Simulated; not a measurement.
**InAs with two functionals, biaxial strain +3.56 %, plane normal [001], relaxed out of plane**

Take InAs in the zinc blende structure (space group F-43m, No. 216; a = 6.1863 Å) as the base. Axes: x, y, z lie along the cube axes.

(Cell as relaxed with PBE.)

Levels (PAW): PBE (420 eV, no spin-orbit coupling); r2SCAN (500 eV, no spin-orbit coupling).

Each level relaxes its own structure.

| base | PBE | r2SCAN |
|---|---|---|
| volume per atom | 29.59 Å³ | 28.50 Å³ |
| lattice parameter a | 6.186 Å | 6.109 Å |
| band gap | zero | 0.08 eV |

One thing is altered: biaxial strain +3.56 %, plane normal [001], relaxed out of plane (Cartesian); in-plane vectors clamped, the third vector and the atoms free.

| quantity | PBE | r2SCAN |
|---|---|---|
| pressure (mean of the normal stresses, compression positive) | -1.4 GPa | (withheld) |
| energy relative to the base (free energy F) | +15 meV/atom | (withheld) |
| shortest interatomic distance | 2.710 Å | (withheld) |

### Question
Predict the r2SCAN column.

### Answer

- pressure (mean of the normal stresses, compression positive), r2SCAN: -1.6 GPa
- energy relative to the base (free energy F), r2SCAN: +16 meV/atom
- shortest interatomic distance, r2SCAN: 2.675 Å

PBE's pressure lies 0.2 GPa above r2SCAN's; PBE's energy relative to the base lies 1.4 meV/atom below r2SCAN's; PBE's shortest interatomic distance lies 0.035 Å above r2SCAN's (1.3 %). Neither level is exact; r2SCAN is the comparison here, not a measurement.

No phonon test of stability was made. The final runs are not spin-polarised. A zero or small gap of InAs can be the functional's error rather than a property of the material.
